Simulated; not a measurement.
Polymorphs of AlN, PBEsol, rigid bands; geometry: cell and atoms relaxed with PBEsol.
- P6_3mc, primitive cell of 4: a = 3.1138 Å, b = 3.1138 Å, c = 4.9837 Å, α = 90.00°, β = 90.00°, γ = 120.00°
- F-43m, primitive cell of 2: a = 3.0955 Å, b = 3.0955 Å, c = 3.0955 Å, α = 60.00°, β = 60.00°, γ = 60.00°

| Space group | volume per atom (Å³) | band gap | electron conductivity mass | hole conductivity mass | Seebeck coefficient, n-type 1e19 cm⁻³ |
|---|---|---|---|---|---|
| P6_3mc | 10.5 | 4.10 eV | ? | 1.01 mₑ | -156 μV/K |
| F-43m | 10.5 | 3.19 eV | 0.37 mₑ | 1.39 mₑ | ? |

Task: Fill in the missing entries.

Result: 
- P6_3mc, electron conductivity mass: 0.31 mₑ
- F-43m, Seebeck coefficient, n-type 1e19 cm⁻³: -268 μV/K

Masses are for dilute carriers at 300 K, harmonic means over directions unless an axis is named. Seebeck coefficients are for the stated density at 300 K, with one relaxation time for all states and whether or not that doping can be reached. Spin-orbit coupling is left out.

AlN (F-43m) is not the form stable at room temperature and pressure; it is a metastable, high-pressure, high- or low-temperature or hypothetical form.
